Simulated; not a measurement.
Variants of one calculation on Li2CrO2 (P-1, 20 atoms in the cell)

```yaml
crystal:
  lattice:
    - [3.50564, 0.00000, 0.00000]
    - [-1.21141, 5.81016, 0.00000]
    - [-0.69466, -1.76083, 9.86690]
  atoms:
    - { symbol: Li, position: [0.55689, 0.51516, 0.88552] }
    - { symbol: Li, position: [0.44311, 0.48484, 0.11448] }
    - { symbol: Li, position: [0.05725, 0.26760, 0.63403] }
    - { symbol: Li, position: [0.94275, 0.73240, 0.36597] }
    - { symbol: Li, position: [0.55695, 0.01523, 0.38556] }
    - { symbol: Li, position: [0.44305, 0.98477, 0.61444] }
    - { symbol: Li, position: [0.05732, 0.76776, 0.13407] }
    - { symbol: Li, position: [0.94268, 0.23224, 0.86593] }
    - { symbol: Cr, position: [0.74925, 0.12734, 0.12776], spin: 3.0 }
    - { symbol: Cr, position: [0.25075, 0.87266, 0.87224], spin: 3.0 }
    - { symbol: Cr, position: [0.74911, 0.62748, 0.62791], spin: 3.0 }
    - { symbol: Cr, position: [0.25089, 0.37252, 0.37209], spin: 3.0 }
    - { symbol: O, position: [0.45967, 0.22029, 0.96440] }
    - { symbol: O, position: [0.54033, 0.77971, 0.03560] }
    - { symbol: O, position: [0.96214, 0.97459, 0.71258] }
    - { symbol: O, position: [0.03786, 0.02541, 0.28742] }
    - { symbol: O, position: [0.45970, 0.72026, 0.46434] }
    - { symbol: O, position: [0.54030, 0.27974, 0.53566] }
    - { symbol: O, position: [0.96224, 0.47484, 0.21252] }
    - { symbol: O, position: [0.03776, 0.52516, 0.78748] }
```
(The spins are starting values, not results.)

Base run A: r2SCAN+U, default PAW files made with PBE run with an electronic-structure code, self-consistent single point.

Its settings: basis.ecutwfc = 500 eV; kpoints.mp_grid.grid = 5 3 2; hamiltonian.xc = r2scan; hamiltonian.pseudopotentials = {kind: paw} (the program's default PAW files); hamiltonian.hubbard.sites = [{species: Cr, l: d, u_eff: 3.7}] eV; magnetization.spin_polarized = true; scf.occupations.method = gaussian; scf.occupations.width = 0.05 eV.

The starting cell comes from a database of computed structures (which also holds hypothetical and non-ambient phases and stackings), without a prior relaxation at this level. The magnetic order is the one reached from the typed start; others were not searched systematically. With U or open f shells several self-consistent states can exist. The program warned that, by what it read of turns of the moments, another magnetic order lies lower. In the base run, with a pressure of about -3 GPa the cell is away from its equilibrium volume at this level. The program's pressure includes its estimate of the finite-basis (Pulay) stress.

ΔF is the free energy per atom less that of run A. A dash stands where there is no value to compare (another energy zero or no entropy term, no result, no spin, no clean gap, or a mesh too coarse for one). 

These are the values that this program gave, and no reference: magnets with a U can end in a higher state.

Runs:
- B: starting moment of the second Cr in the list turned to -3.0, the other three Cr kept at 3.0 (a ferrimagnetic order, not an antiferromagnetic one)
- C: crystal.symmetry.detect: default → false
- D: hamiltonian.hubbard.sites: [{species: Cr, l: d, u_eff: 3.7}] eV → [{species: Cr, l: d, u_eff: 2.0}] eV
- E: scf.mixing.preconditioner: default (the program chose Resta) → kerker; scf.mixing.q_tf: default → 0.5
- F: scf.eigensolver.kind: default (the program chose band_cg) → davidson
- G: scf.mixing.algorithm: default (the program chose Broyden) → anderson

| run | ΔF (meV/atom) | pressure (GPa) | largest force (eV/Å) | gap on the mesh (eV) | size of the net moment (μB/atom) | Hubbard energy (eV/atom) |
|---|---|---|---|---|---|---|
| A | 0.00 | -3.44 | 0.520 | 2.540 | 0.80 | 0.214 |
| B | -6.4 | -3.82 | 0.720 | 2.940 | 0.40 | 0.218 |
| C | 0.00 | -3.44 | 0.520 | 2.540 | 0.80 | 0.214 |
| D | – | -4.62 | 0.510 | 1.867 | 0.80 | 0.126 |
| E | 0.00 | -3.44 | 0.520 | 2.540 | 0.80 | 0.214 |
| F | 0.00 | -3.44 | 0.520 | 2.540 | 0.80 | 0.214 |
| G | 0.00 | -3.44 | 0.520 | 2.540 | 0.80 | 0.214 |

Run D against A: The pressure goes from -3.44 to -4.62 GPa, the largest force goes from 0.520 to 0.510 eV/Å, the gap on the mesh goes from 2.540 to 1.867 eV and the size of the net moment stays at 0.80 μB/atom.

Run B against A: The free energy goes down by 6.4 meV/atom, the pressure goes from -3.44 to -3.82 GPa, the largest force goes from 0.520 to 0.720 eV/Å, the gap on the mesh goes from 2.540 to 2.940 eV and the size of the net moment goes from 0.80 to 0.40 μB/atom.

Keys are those of the program.
